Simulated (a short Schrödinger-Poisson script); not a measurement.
Symmetric double-gate stack, ZrO2 on p-type Si(100)

Structure: symmetric double-gate stack, ZrO2 on p-type Si(100), at 300 K.

```
layer  material  thickness (nm)  Na (cm⁻³)
-----  --------  --------------  ---------
1          ZrO2            12.6          -
2            Si               5       5e15
3          ZrO2            12.6          -
```

The device is made up for the run: typed textbook-type constants, with dimensions and the other settings drawn at random. ZrO2: permittivity 25, conduction-band edge (eV) 1.45, gap (eV) 5.7, electron mass (mₑ) 0.3. Si: permittivity 11.7, conduction-band edge (eV) 0, gap (eV) 1.124, Nv at 300 K (cm⁻³) 3.1e19.

Channel valleys (confinement mass, in-plane density-of-states mass, number): Δ2 0.916, 0.19, 2; Δ4 0.19, 0.417, 4. At the gates, both at one voltage, the conduction-band edge of layer 1 lies 1.62 eV − eVg above the Fermi level of the channel. Gaps are held at their typed values at every temperature. Mesh 0.03 nm at interfaces.

Solved with a short Schrödinger-Poisson script written for these runs: 1D Poisson equation in equilibrium, electrons quantum, Hartree (BenDaniel-Duke, 12 states a valley, the channel's in-plane mass for all, wave functions ending at the dielectric), parabolic valleys, classical holes, full ionisation, no traps, pinning or gate leakage.

| Vg (V) | electrons (cm⁻²) | C (μF/cm²) | Δ2 E0 (meV) | Δ2 E1 (meV) | Δ4 E0 (meV) | Δ4 E1 (meV) |
|---|---|---|---|---|---|---|
| -0.2 | 2.03e6 | < 0.003 | 386.6 | 435.8 | 449.3 | 686.7 |
| -0.1 | 9.72e7 | < 0.003 | 286.6 | 335.8 | 349.3 | 586.7 |
| 0 | 4.60e9 | 0.0288 | 186.8 | 236.1 | 249.6 | 487.0 |
| 0.1 | 1.57e11 | 0.727 | 95.4 | 144.3 | 158.2 | 395.3 |
| 0.2 | 1.04e12 | 1.95 | 45.5 | 92.4 | 108.3 | 343.3 |
| 0.3 | 2.41e12 | 2.37 | 22.4 | 66.3 | 85.3 | 317.4 |
| 0.4 | 3.95e12 | 2.54 | 8.2 | 49.1 | 71.4 | 300.4 |
| 0.5 | 5.57e12 | 2.64 | -2.1 | 35.8 | 61.6 | 287.5 |
| 0.6 | 7.23e12 | 2.70 | -10.2 | 24.9 | 54.0 | 277.0 |
| 0.7 | 8.94e12 | 2.75 | -17.1 | 15.4 | 47.9 | 268.1 |
| 0.8 | 1.07e13 | 2.79 | -23.0 | 7.0 | 42.8 | 260.3 |
| 0.9 | 1.24e13 | 2.82 | -28.4 | -0.7 | 38.5 | 253.4 |
| 1 | 1.42e13 | 2.85 | -33.3 | -7.7 | 34.7 | 247.2 |
| 1.1 | 1.60e13 | 2.87 | -37.9 | -14.3 | 31.2 | 241.5 |
| 1.2 | 1.78e13 | 2.89 | -42.3 | -20.5 | 28.2 | 236.2 |
| 1.3 | 1.96e13 | 2.90 | -46.5 | -26.4 | 25.4 | 231.3 |
| 1.4 | 2.14e13 | 2.92 | -50.6 | -32.0 | 22.8 | - |
| 1.5 | 2.32e13 | 2.93 | -54.6 | -37.4 | 20.4 | - |
| 1.6 | 2.50e13 | 2.94 | -58.6 | -42.7 | 18.1 | - |

Gate voltages with under 1e6 electrons/cm² are left out.

Subbands count from the Fermi level; a dash marks a level above the dielectric's band edge. The capacitance is that of both gates.
